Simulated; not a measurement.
The reference is BeS in the zinc blende structure (space group F-43m, No. 216; a = 4.8757 Å). Axes: x, y, z lie along the cube axes.

Modification: tensile biaxial strain of 1.23 % in the plane normal to [110], as in epitaxy on a mismatched substrate; the out-of-plane cell vector and the atoms relax.

Levels (PAW, earlier PAW set): PBE (420 eV, no SOC); HSE06+SOC (420 eV, with spin-orbit coupling).

The geometry is relaxed with PBE.

| Quantity | Value |
|---|---|
| PBE valence-band top at Γ | 0.00, -0.11, -0.12 eV |
| PBE band gap | 3.09 eV |

With HSE06+SOC at the same geometry, the valence-band top at Γ (three highest Kramers pairs, from the VBM) changes from 0.00, -0.11, -0.12 eV to 0.00, -0.10, -0.18 eV; the band gap grows by 0.93 eV to 4.02 eV.

A biaxial case was relaxed in a doubled cell and then solved in the primitive one. Single points use the geometry relaxed with PBE. HSE06 gaps are upper bounds (no full band path). The spin-orbit shifts are approximate. No phonon test of stability was made.
